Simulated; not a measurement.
```xyz
40
Lattice="3.3237 0.0000 0.0000 0.0000 3.3237 0.0000 0.0000 0.0000 46.8009" Properties=species:S:1:pos:R:3 pbc="T T T"
Hf     0.0000     0.0000     0.1504
C      1.6619     1.6619     0.1015
Hf     1.6619     1.6619     2.4255
C      0.0000     0.0000     2.3951
Hf     0.0000     0.0000     4.7300
C      1.6619     1.6619     4.7196
Hf     1.6619     1.6619     7.0451
C      0.0000     0.0000     7.0419
Hf     0.0000     0.0000     9.3584
C      1.6619     1.6619     9.3584
Hf     1.6619     1.6619    11.6731
C      0.0000     0.0000    11.6752
Hf     0.0000     0.0000    13.9890
C      1.6619     1.6619    13.9901
Hf     1.6619     1.6619    16.3053
C      0.0000     0.0000    16.3053
Hf     0.0000     0.0000    18.6215
C      1.6619     1.6619    18.6204
Hf     1.6619     1.6619    20.9374
C      0.0000     0.0000    20.9353
Hf     0.0000     0.0000    23.2521
C      1.6619     1.6619    23.2521
Hf     1.6619     1.6619    25.5654
C      0.0000     0.0000    25.5686
Hf     0.0000     0.0000    27.8805
C      1.6619     1.6619    27.8909
Hf     1.6619     1.6619    30.1850
C      0.0000     0.0000    30.2154
Hf     0.0000     0.0000    32.4601
C      1.6619     1.6619    32.5090
Na     1.6619     1.6619    35.0183
F      0.0000     0.0000    34.9734
Na     0.0000     0.0000    37.3530
F      1.6619     1.6619    37.3606
Na     1.6619     1.6619    39.7057
F      0.0000     0.0000    39.7057
Na     0.0000     0.0000    42.0585
F      1.6619     1.6619    42.0509
Na     1.6619     1.6619    44.3931
F      0.0000     0.0000    44.4381
```

Method: PBE (plane waves to 420 eV, PAW). Scalar-relativistic, without spin–orbit coupling. Its k-point mesh 11×11×1, Fermi–Dirac width 0.05 eV.

This cell holds two materials in layers. Name them, and give its band alignment.

A (001) superlattice of 15 layers of HfC and 5 of NaF (both in the rock salt type), in-plane lattice that of NaF; the cell holds Hf15C15Na5F5. HfC is a metal, and barriers are from its Fermi level to the edges of the other layer.
strain of bulk HfC held on this lattice, in plane and along the normal: +1.05 %, then -0.45 %
hole barrier (PBE): 4.96 eV
electron barrier (PBE): 1.13 eV
